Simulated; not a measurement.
Start of a relaxation of (PbZrO3)7/(KTaO3)3 cubic perovskite (001) superlattice on PbZrO3 (PbZrO3 held in this type, which need not be the stable form; untilted, as the cell's symmetry holds it, where a distortion can lie lower):

```
CELL_PARAMETERS angstrom
      4.18638     0.00000     0.00000
      0.00000     4.18638     0.00000
      0.00000     0.00000    40.99957
ATOMIC_POSITIONS crystal
  Pb 0.00000 0.00000 0.00000
  O  0.50000 0.50000 0.00000
  Zr 0.50000 0.50000 0.05105
  O  0.50000 0.00000 0.05105
  O  0.00000 0.50000 0.05105
  Pb 0.00000 0.00000 0.10211
  O  0.50000 0.50000 0.10211
  Zr 0.50000 0.50000 0.15316
  O  0.50000 0.00000 0.15316
  O  0.00000 0.50000 0.15316
  Pb 0.00000 0.00000 0.20422
  O  0.50000 0.50000 0.20422
  Zr 0.50000 0.50000 0.25527
  O  0.50000 0.00000 0.25527
  O  0.00000 0.50000 0.25527
  Pb 0.00000 0.00000 0.30632
  O  0.50000 0.50000 0.30632
  Zr 0.50000 0.50000 0.35738
  O  0.50000 0.00000 0.35738
  O  0.00000 0.50000 0.35738
  Pb 0.00000 0.00000 0.40843
  O  0.50000 0.50000 0.40843
  Zr 0.50000 0.50000 0.45949
  O  0.50000 0.00000 0.45949
  O  0.00000 0.50000 0.45949
  Pb 0.00000 0.00000 0.51054
  O  0.50000 0.50000 0.51054
  Zr 0.50000 0.50000 0.56159
  O  0.50000 0.00000 0.56159
  O  0.00000 0.50000 0.56159
  Pb 0.00000 0.00000 0.61265
  O  0.50000 0.50000 0.61265
  Zr 0.50000 0.50000 0.66370
  O  0.50000 0.00000 0.66370
  O  0.00000 0.50000 0.66370
  K  0.00000 0.00000 0.71300
  O  0.50000 0.50000 0.71300
  Ta 0.50000 0.50000 0.76054
  O  0.50000 0.00000 0.76054
  O  0.00000 0.50000 0.76054
  K  0.00000 0.00000 0.80808
  O  0.50000 0.50000 0.80808
  Ta 0.50000 0.50000 0.85562
  O  0.50000 0.00000 0.85562
  O  0.00000 0.50000 0.85562
  K  0.00000 0.00000 0.90316
  O  0.50000 0.50000 0.90316
  Ta 0.50000 0.50000 0.95070
  O  0.50000 0.00000 0.95070
  O  0.00000 0.50000 0.95070
```

Method: PBE (plane waves to 420 eV, PAW). No spin–orbit coupling; the runs are not spin-polarised. Its k-point mesh 9×9×1, Fermi–Dirac width 0.05 eV.

Held fixed: cell quantities a, b, angles; free forces relaxed under 0.02 eV/Å.

Question: What does it relax into, and how much energy is released?

Answer: The energy falls by 2.393 eV, and the end has space group P4mm, which the start had and the run cannot lower.

```
CELL_PARAMETERS angstrom
      4.18638     0.00000     0.00000
      0.00000     4.18638     0.00000
      0.00000     0.00000    41.78407
ATOMIC_POSITIONS crystal
  Pb 0.00000 0.00000 0.00722
  O  0.50000 0.50000 0.99824
  Zr 0.50000 0.50000 0.05301
  O  0.50000 0.00000 0.04559
  O  0.00000 0.50000 0.04559
  Pb 0.00000 0.00000 0.11107
  O  0.50000 0.50000 0.10061
  Zr 0.50000 0.50000 0.15478
  O  0.50000 0.00000 0.14811
  O  0.00000 0.50000 0.14811
  Pb 0.00000 0.00000 0.21330
  O  0.50000 0.50000 0.20263
  Zr 0.50000 0.50000 0.25679
  O  0.50000 0.00000 0.25020
  O  0.00000 0.50000 0.25020
  Pb 0.00000 0.00000 0.31537
  O  0.50000 0.50000 0.30465
  Zr 0.50000 0.50000 0.35882
  O  0.50000 0.00000 0.35225
  O  0.00000 0.50000 0.35225
  Pb 0.00000 0.00000 0.41740
  O  0.50000 0.50000 0.40668
  Zr 0.50000 0.50000 0.46085
  O  0.50000 0.00000 0.45428
  O  0.00000 0.50000 0.45428
  Pb 0.00000 0.00000 0.51944
  O  0.50000 0.50000 0.50871
  Zr 0.50000 0.50000 0.56288
  O  0.50000 0.00000 0.55630
  O  0.00000 0.50000 0.55630
  Pb 0.00000 0.00000 0.62129
  O  0.50000 0.50000 0.61074
  Zr 0.50000 0.50000 0.66478
  O  0.50000 0.00000 0.65831
  O  0.00000 0.50000 0.65831
  K  0.00000 0.00000 0.71613
  O  0.50000 0.50000 0.71279
  Ta 0.50000 0.50000 0.76180
  O  0.50000 0.00000 0.76054
  O  0.00000 0.50000 0.76054
  K  0.00000 0.00000 0.80964
  O  0.50000 0.50000 0.80797
  Ta 0.50000 0.50000 0.85735
  O  0.50000 0.00000 0.85595
  O  0.00000 0.50000 0.85595
  K  0.00000 0.00000 0.90470
  O  0.50000 0.50000 0.90332
  Ta 0.50000 0.50000 0.95305
  O  0.50000 0.00000 0.95174
  O  0.00000 0.50000 0.95174
```
